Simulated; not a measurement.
## How a calculation on Cu2P2O7 (P1, 11 atoms in the cell) responds to its settings

```
CELL_PARAMETERS angstrom
      3.41350    -4.05900     0.00000
      3.41350     4.05900     0.00000
     -1.47847     0.00000     4.33058
ATOMIC_POSITIONS crystal
  P  0.18563 0.19637 0.90242
  P  0.77878 0.79012 0.08402
  O  0.00271 0.99450 0.99421
  O  0.05187 0.35287 0.73591
  O  0.63119 0.94050 0.24822
  O  0.95721 0.64115 0.26143
  O  0.36976 0.03172 0.73716
  O  0.37080 0.36189 0.22544
  O  0.63167 0.65496 0.79468
  Cu 0.70773 0.34732 0.52111
  Cu 0.31265 0.68860 0.49540
```

Base run A: PBEsol, default PAW files made with PBE, self-consistent single point.

Its settings: basis.ecutwfc = 30.9 Ry; kpoints.mp_grid.grid = 4 4 4; hamiltonian.xc = pbesol; hamiltonian.pseudopotentials = {kind: paw} (the program's default PAW files); scf.occupations.method = gaussian; scf.occupations.width = 0.0073 Ry.

The starting cell comes from a database of published, mostly measured structures (it also holds non-ambient and calculated ones), without a prior relaxation at this level. Its atoms were displaced at random from the sites of space group no. 12. Spin polarisation is off, so the local moments expected of Cu²⁺ (d⁹) are missing, and the response to smearing is that of this non-magnetic state. The base run's pressure of about 14 GPa belongs to the displaced atoms in this cell and does not show how far the cell is from its equilibrium volume. In the base run, forces exceed 1 eV/Å. The program's pressure includes its estimate of the finite-basis (Pulay) stress. The run gives no clean gap (levels at the Fermi energy touch, overlap or are partly filled at this smearing), which alone does not show that the compound is a metal.

ΔF is the free energy per atom less that of run A. 

Run A gave: pressure (GPa) 14.20; largest force (eV/Å) 13.481; TS (meV/atom) 4.2; k-points 36.

Runs:
- B: kpoints.mp_grid.grid, scf.occupations.width = 3 3 3, 0.0022 Ry
- C: kpoints.mp_grid.grid, scf.occupations.width = 3 3 3, 0.0073 Ry
- D: kpoints.mp_grid.grid, scf.occupations.width = 3 3 3, 0.022 Ry
- E: kpoints.mp_grid.grid, scf.occupations.width = 3 3 4, 0.0022 Ry
- F: kpoints.mp_grid.grid, scf.occupations.width = 3 3 4, 0.0073 Ry
- G: kpoints.mp_grid.grid, scf.occupations.width = 3 3 4, 0.022 Ry
- H: kpoints.mp_grid.grid, scf.occupations.width = 4 4 4, 0.0022 Ry
- I: kpoints.mp_grid.grid, scf.occupations.width = 4 4 4, 0.022 Ry
- J: kpoints.mp_grid.grid, scf.occupations.width = 5 5 5, 0.0022 Ry
- K: kpoints.mp_grid.grid, scf.occupations.width = 5 5 5, 0.0073 Ry
- L: kpoints.mp_grid.grid, scf.occupations.width = 5 5 5, 0.022 Ry

Problem. What does run H change against A?

Solution. The free energy rises by 2.3 meV/atom, the pressure hardly changes (14.20 to 14.17 GPa) and the largest force goes from 13.481 to 13.46 eV/Å.

Problem. What does run I change against A?

Solution. The free energy falls by 12.2 meV/atom, the pressure goes from 14.20 to 14.30 GPa and the largest force goes from 13.481 to 13.44 eV/Å.

| run | ΔF (meV/atom) | pressure (GPa) | largest force (eV/Å) | TS (meV/atom) | k-points |
|---|---|---|---|---|---|
| A | 0.00 | 14.20 | 13.481 | 4.2 | 36 |
| B | 2.7 | 14.26 | 13.553 | 0.7 | 14 |
| C | 0.20 | 14.26 | 13.524 | 4.6 | 14 |
| D | -12.4 | 14.31 | 13.442 | 23.5 | 14 |
| E | 1.46 | 14.21 | 13.512 | 0.5 | 19 |
| F | -0.51 | 14.21 | 13.504 | 3.8 | 19 |
| G | -12.3 | 14.30 | 13.443 | 23.2 | 19 |
| H | 2.3 | 14.17 | 13.455 | 0.6 | 36 |
| I | -12.2 | 14.30 | 13.441 | 23.4 | 36 |
| J | 2.1 | 14.18 | 13.499 | 0.5 | 63 |
| K | 0.05 | 14.20 | 13.497 | 4.0 | 63 |
| L | -12.2 | 14.30 | 13.440 | 23.5 | 63 |

Keys are those of the program.
